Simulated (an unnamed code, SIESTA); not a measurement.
One structure in several programs: PW (Pnma, 8 atoms in the cell)

Self-consistent single point.

```yaml
crystal:
  lattice:
    - [5.74171, 0.00000, 0.00000]
    - [0.00000, 3.27062, 0.00000]
    - [0.00000, 0.00000, 6.20331]
  atoms:
    - { symbol: P, position: [0.31438, 0.75000, 0.56784] }
    - { symbol: P, position: [0.68562, 0.25000, 0.43216] }
    - { symbol: P, position: [0.18562, 0.25000, 0.06784] }
    - { symbol: P, position: [0.81438, 0.75000, 0.93216] }
    - { symbol: W, position: [0.98629, 0.75000, 0.31278] }
    - { symbol: W, position: [0.01371, 0.25000, 0.68722] }
    - { symbol: W, position: [0.51371, 0.25000, 0.81278] }
    - { symbol: W, position: [0.48629, 0.75000, 0.18722] }
```

Shared settings, as the unnamed code writes them: kpoints.mp_grid.grid = 3 6 3; magnetization.spin_orbit = true; scf.occupations.method = gaussian; scf.occupations.width = 0.136 eV. Potentials and cutoffs stand in the table.

| code | model | pressure (GPa) | largest force (eV/Å) | cutoff |
|---|---|---|---|---|
| SIESTA | GGA PBEsol with spin-orbit coupling, numerical atomic orbitals DZP, PseudoDojo PBEsol fully relativistic norm-conserving potentials (rewritten from UPF to PSML) | – | 0.119 | grid 350 Ry |
| unnamed code | PBEsol with spin-orbit coupling, PAW files made with PBE | -3.63 | 0.127 | default |

Size of the force on each atom (eV/Å): Sizes of forces hide their directions.

```json
[
 {"code": "SIESTA", "P1": "0.027", "P2": "0.027", "P3": "0.027", "P4": "0.027", "W5": "0.119", "W6": "0.119", "W7": "0.119", "W8": "0.119"},
 {"code": "unnamed code", "P1": "0.051", "P2": "0.051", "P3": "0.051", "P4": "0.051", "W5": "0.127", "W6": "0.127", "W7": "0.127", "W8": "0.127"}
]
```

A dash marks a value that a program does not give, or that is left out as unsure.

The spread over the programs that give each value: largest force within 0.008 eV/Å.

SIESTA uses small atom-centred bases, whose incompleteness enters pressures, forces and empty levels differently from a plane-wave cutoff.

The shared mesh is coarse (it stands for a supercell whose shortest vector is 17 Å), so the values are not converged in it.

The starting cell comes from a database of computed structures (which also holds hypothetical and non-ambient phases and stackings), without a prior relaxation at this level.

Left out of this page: Elk (not drawn, or without a comparable value).

Keys are those of the unnamed code.
